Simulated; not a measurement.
A structure of silicon (0 0 1) on Si0.75Ge0.25, ordered (0 0 1) (film strained to the substrate, started from cuts of the bulks and a machine-learned relaxation; slabs Ge6Si16 and Si24, which can lie off the formulas) off equilibrium:

```xyz
46
Lattice="5.5326 0.0000 -0.1615 0.0000 5.5328 0.0867 1.3318 2.3715 32.2121" Properties=species:S:1:pos:R:3 pbc="T T T"
Ge     5.0625     5.3445     3.7577
Si     2.3002     2.5813     3.8022
Ge     2.2119     5.3815     1.1201
Si     4.9711     2.5895     1.0434
Si     0.8942     1.2443     2.4460
Si     3.6266     3.9475     2.3961
Ge     5.3175     5.2225     9.2963
Si     2.5398     2.4584     9.3324
Si     3.7420     1.2229     5.1223
Si     0.9694     3.9157     5.2463
Ge     2.4217     5.2976     6.6075
Si     5.1823     2.5307     6.4846
Si     1.0897     1.1628     7.9659
Si     3.8583     3.8533     7.9348
Ge     5.5160     5.0822    14.7999
Si     2.7468     2.3162    14.8549
Si     3.9764     1.0753    10.6483
Si     1.2104     3.7736    10.7818
Ge     2.6604     5.1474    12.1430
Si     5.4181     2.3804    12.0102
Si     1.3165     1.0149    13.4865
Si     4.0794     3.6878    13.4548
Si     5.5949     2.2594    17.4914
Si     2.8287     5.0252    17.6230
Si     1.4233     3.6584    16.2901
Si     4.1509     6.4469    16.2529
Si     2.9057     2.2089    20.2655
Si     5.6727     4.9761    20.2303
Si     4.2510     3.6183    18.8994
Si     1.4789     6.3826    19.0225
Si     5.7624     2.1544    22.8886
Si     2.9960     4.9206    23.0127
Si     1.5642     3.5679    21.6793
Si     4.3295     6.3353    21.6421
Si     3.0906     7.6321    25.7629
Si     5.8557     4.8666    25.6397
Si     4.4235     3.5131    24.3043
Si     1.6569     6.2792    24.4286
Si     5.9473     7.5896    28.3879
Si     3.1778     4.8202    28.4261
Si     1.7524     3.4620    27.0866
Si     4.5168     6.2296    27.0519
Si     3.2095     7.5899    31.0665
Si     5.9414     4.8643    31.0068
Si     4.6103     3.4263    29.7151
Si     1.8264     6.1774    29.8374
```

Method: PBE (plane waves to 420 eV, PAW). No spin–orbit coupling; the runs are not spin-polarised. Its k-point mesh 4×4×1, Fermi–Dirac width 0.05 eV.

Problem. What forces act on the atoms (eV/Å, in the order given), and what is the pressure?

Solution. 
```tsv
atom	Fx	Fy	Fz
Ge1	0.008	-0.036	0.184
Si2	0.029	0.015	0.283
Ge3	0.129	0.074	0.496
Si4	-0.107	-0.012	0.141
Si5	-0.088	-0.006	-0.270
Si6	0.079	-0.097	-0.223
Ge7	-0.018	-0.019	-0.045
Si8	0.021	-0.027	-0.002
Si9	0.015	-0.046	0.001
Si10	0.025	-0.022	0.030
Ge11	0.001	-0.059	0.042
Si12	0.023	-0.021	0.054
Si13	-0.008	-0.079	-0.012
Si14	-0.009	0.053	-0.033
Ge15	0.002	0.026	0.051
Si16	-0.008	0.000	-0.008
Si17	-0.034	-0.020	-0.009
Si18	-0.015	0.073	-0.030
Ge19	-0.033	0.009	-0.025
Si20	-0.029	0.012	-0.050
Si21	-0.055	-0.087	0.020
Si22	0.025	0.081	-0.015
Si23	-0.017	0.023	-0.083
Si24	0.000	0.027	-0.057
Si25	-0.004	0.006	-0.014
Si26	-0.032	0.006	-0.015
Si27	0.016	0.002	0.007
Si28	0.011	-0.004	0.044
Si29	0.025	0.002	0.050
Si30	0.000	-0.022	0.054
Si31	0.019	-0.008	0.022
Si32	0.017	-0.010	0.024
Si33	0.006	0.007	0.016
Si34	0.009	-0.012	0.016
Si35	0.008	0.012	-0.046
Si36	0.013	0.007	-0.038
Si37	-0.011	0.023	0.004
Si38	-0.014	0.016	0.003
Si39	0.008	0.059	-0.208
Si40	0.035	0.059	-0.208
Si41	-0.029	0.023	-0.004
Si42	-0.031	0.020	0.017
Si43	0.206	-0.126	-0.330
Si44	-0.063	0.176	-0.131
Si45	-0.009	0.026	0.147
Si46	-0.115	-0.126	0.150
```

Pressure: -0.67 GPa.
